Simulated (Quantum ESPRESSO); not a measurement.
**Input and output of a self-consistent single point for GeSe (Pnma, 8 atoms in the cell) (Quantum ESPRESSO)**

Method: PBE, PSlibrary ultrasoft (PBE) pseudopotentials (plane waves; Quantum ESPRESSO 7.5).

The input file:

```fortran
&CONTROL
   calculation = 'scf'
   prefix = 'scf'
   outdir = './tmp'
   pseudo_dir = './'
   verbosity = 'high'
   tprnfor = .true.
   tstress = .true.
/
&SYSTEM
   ibrav = 0
   nat = 8
   ntyp = 2
   ecutwfc = 30
   ecutrho = 180
   occupations = 'smearing'
   smearing = 'gaussian'
   degauss = 0.000734986
/
&ELECTRONS
   conv_thr = 1e-10
   mixing_beta = 0.3
/
ATOMIC_SPECIES
Ge    72.6300  Ge.pbe-n-rrkjus_psl.1.0.0.UPF
Se    78.9710  Se.pbe-n-rrkjus_psl.1.0.0.UPF
CELL_PARAMETERS {angstrom}
  11.335948000     0.000000000     0.000000000
   0.000000000     3.814079000     0.000000000
   0.000000000     0.000000000     4.697477000
ATOMIC_POSITIONS {angstrom}
Ge    1.463470887    0.953519750    0.558999763
Ge    9.872477113    2.860559250    4.138477237
Ge    4.204503113    2.860559250    2.907738263
Ge    7.131444887    0.953519750    1.789738737
Se    9.627393917    0.953519750    2.421408469
Se    1.708554083    2.860559250    2.276068531
Se    7.376528083    2.860559250    0.072669969
Se    3.959419917    0.953519750    4.624807031
K_POINTS {automatic}
2 4 3  0 0 0
```

The program printed (abridged):

```
     Message from routine setup:
     using ibrav=0 with symmetry is DISCOURAGED, use correct ibrav instead
     G-vector sticks info
     --------------------
     sticks:   dense  smooth     PW     G-vecs:    dense   smooth      PW
     Sum        2217    1483    437                55961    30501    4993

     bravais-lattice index     =            0
     lattice parameter (alat)  =      21.4218  a.u.
     unit-cell volume          =    1370.5939 (a.u.)^3
     number of atoms/cell      =            8
     number of atomic types    =            2
     number of electrons       =        40.00
     number of Kohn-Sham states=           24
     kinetic-energy cutoff     =      30.0000  Ry
     charge density cutoff     =     180.0000  Ry
     scf convergence threshold =      1.0E-10
     mixing beta               =       0.3000
     number of iterations used =            8  plain     mixing
     Exchange-correlation= PBE
                           (   1   4   3   4   0   0   0)

     crystal axes: (cart. coord. in units of alat)
               a(1) = (   1.000000   0.000000   0.000000 )
               a(2) = (   0.000000   0.336459   0.000000 )
               a(3) = (   0.000000   0.000000   0.414388 )

     reciprocal axes: (cart. coord. in units 2 pi/alat)
               b(1) = (  1.000000  0.000000  0.000000 )
               b(2) = (  0.000000  2.972132  0.000000 )
               b(3) = (  0.000000  0.000000  2.413199 )

     ./Ge.pbe-n-rrkjus_psl.1.0.0.UPF
     Pseudo is Ultrasoft + core correction, Zval =  4.0
     Using radial grid of 1207 points,  4 beta functions with:
     Q(r) pseudized with 0 coefficients

     ./Se.pbe-n-rrkjus_psl.1.0.0.UPF
     Pseudo is Ultrasoft + core correction, Zval =  6.0
     Using radial grid of 1211 points,  4 beta functions with:
     Q(r) pseudized with 0 coefficients

     atomic species   valence    mass     pseudopotential
   [... lines left out ...]
         1        Ge     tau(   1) = (  0.1291000  0.2500000  0.1190000  )
         2        Ge     tau(   2) = (  0.8709000  0.7500000  0.8810000  )
         3        Ge     tau(   3) = (  0.3709000  0.7500000  0.6190000  )
         4        Ge     tau(   4) = (  0.6291000  0.2500000  0.3810000  )
         5        Se     tau(   5) = (  0.8492800  0.2500000  0.5154700  )
         6        Se     tau(   6) = (  0.1507200  0.7500000  0.4845300  )
         7        Se     tau(   7) = (  0.6507200  0.7500000  0.0154700  )
         8        Se     tau(   8) = (  0.3492800  0.2500000  0.9845300  )

     number of k points=    12  Gaussian smearing, width (Ry)=  0.0007
                       cart. coord. in units 2pi/alat
        k(    1) = (   0.0000000   0.0000000   0.0000000), wk =   0.0833333
        k(    2) = (   0.0000000   0.0000000   0.8043998), wk =   0.1666667
        k(    3) = (   0.0000000   0.7430331   0.0000000), wk =   0.1666667
   [... 9 lines left out ...]

     Dense  grid:    55961 G-vectors     FFT dimensions: (  96,  32,  40)

     Smooth grid:    30501 G-vectors     FFT dimensions: (  80,  30,  32)

     Initial potential from superposition of free atoms

     starting charge      39.9967, renormalised to      40.0000
     Self-consistent Calculation

     iteration #  1     ecut=    30.00 Ry     beta= 0.30
     Davidson diagonalization with overlap

---- Real-time Memory Report at c_bands before calling an iterative solver
           105 MiB given to the printing process from OS
            73 MiB allocation reported by mallinfo(arena+hblkhd)
------------------
     ethr =  1.00E-02,  avg # of iterations =  2.1

     Threshold (ethr) on eigenvalues was too large:
     Diagonalizing with lowered threshold

     Davidson diagonalization with overlap

---- Real-time Memory Report at c_bands before calling an iterative solver
           125 MiB given to the printing process from OS
            93 MiB allocation reported by mallinfo(arena+hblkhd)
------------------
     ethr =  3.54E-04,  avg # of iterations =  2.2

     total energy              =    -130.53690883 Ry
     estimated scf accuracy    <       0.13398322 Ry

     iteration #  2     ecut=    30.00 Ry     beta= 0.30
     Davidson diagonalization with overlap

   [... lines left out, into iteration 3 ...]
------------------
     ethr =  6.48E-05,  avg # of iterations =  2.3

     total energy              =    -130.54853563 Ry
     estimated scf accuracy    <       0.00731865 Ry

   [... 8 blocks of this kind left out ...]

     iteration # 12     ecut=    30.00 Ry     beta= 0.30
     Davidson diagonalization with overlap

---- Real-time Memory Report at c_bands before calling an iterative solver
           135 MiB given to the printing process from OS
           104 MiB allocation reported by mallinfo(arena+hblkhd)
------------------
     ethr =  1.37E-11,  avg # of iterations =  2.0

     total energy              =    -130.54905303 Ry
     estimated scf accuracy    <          9.0E-10 Ry

     iteration # 13     ecut=    30.00 Ry     beta= 0.30
     Davidson diagonalization with overlap

---- Real-time Memory Report at c_bands before calling an iterative solver
           135 MiB given to the printing process from OS
           104 MiB allocation reported by mallinfo(arena+hblkhd)
------------------
     ethr =  2.24E-12,  avg # of iterations =  2.0
     End of self-consistent calculation

          k = 0.0000 0.0000 0.0000 (  3791 PWs)   bands (ev):

    -9.2221  -8.9923  -7.9537  -7.6107  -3.1082  -2.7028  -0.9205  -0.5950
     0.0129   1.2633   1.3113   1.6816   2.0415   2.3114   3.1621   3.2621
     3.6644   4.0354   4.1688   4.9899   5.8836   7.3158   7.4872   7.5534

     occupation numbers
     1.0000   1.0000   1.0000   1.0000   1.0000   1.0000   1.0000   1.0000
     1.0000   1.0000   1.0000   1.0000   1.0000   1.0000   1.0000   1.0000
     1.0000   1.0000   1.0000   1.0000   0.0000   0.0000   0.0000   0.0000

          k = 0.0000 0.0000 0.8044 (  3812 PWs)   bands (ev):

    -8.8386  -8.6261  -8.1497  -7.9075  -3.5232  -2.7925  -2.5696  -1.8545
     0.7519   2.1234   2.4861   2.7034   2.7166   2.9522   3.1902   3.2978
     3.4376   4.3278   4.4436   4.8134   6.1746   6.6022   6.6383   7.1670

     occupation numbers
     1.0000   1.0000   1.0000   1.0000   1.0000   1.0000   1.0000   1.0000
     1.0000   1.0000   1.0000   1.0000   1.0000   1.0000   1.0000   1.0000
     1.0000   1.0000   1.0000   1.0000   0.0000   0.0000   0.0000   0.0000

   [... 10 blocks of this kind left out ...]

     the Fermi energy is     5.0651 ev

!    total energy              =    -130.54905303 Ry
     estimated scf accuracy    <          7.1E-11 Ry
     smearing contrib. (-TS)   =      -0.00000000 Ry
     internal energy E=F+TS    =    -130.54905303 Ry

     The total energy is F=E-TS. E is the sum of the following terms:
     one-electron contribution =      10.98667249 Ry
     hartree contribution      =      11.59323582 Ry
     xc contribution           =     -51.76212553 Ry
     ewald contribution        =    -101.36683580 Ry

     convergence has been achieved in  13 iterations

     Forces acting on atoms (cartesian axes, Ry/au):

     atom    1 type  1   force =    -0.00511596   -0.00000000   -0.00301143
     atom    2 type  1   force =     0.00511596    0.00000000    0.00301143
     atom    3 type  1   force =     0.00511596    0.00000000   -0.00301143
     atom    4 type  1   force =    -0.00511596    0.00000000    0.00301143
     atom    5 type  2   force =     0.00550926   -0.00000000   -0.00343957
     atom    6 type  2   force =    -0.00550926    0.00000000    0.00343957
     atom    7 type  2   force =    -0.00550926    0.00000000   -0.00343957
     atom    8 type  2   force =     0.00550926   -0.00000000    0.00343957

     Total force =     0.017598     Total SCF correction =     0.000019

          total   stress  (Ry/bohr**3)                   (kbar)     P=        6.02
   0.00003590   0.00000000   0.00000000            5.28        0.00        0.00
   0.00000000   0.00008947   0.00000000            0.00       13.16        0.00
   0.00000000   0.00000000  -0.00000260            0.00        0.00       -0.38

   JOB DONE.
```

The run converged in 13 iterations.

The starting cell comes from a database of computed structures (which also holds hypothetical and non-ambient phases and stackings), without a prior relaxation at this level. Its lattice was rescaled by a random factor within 2.5 % of one.

Cost on one core of a shared machine: roughly 15 s.
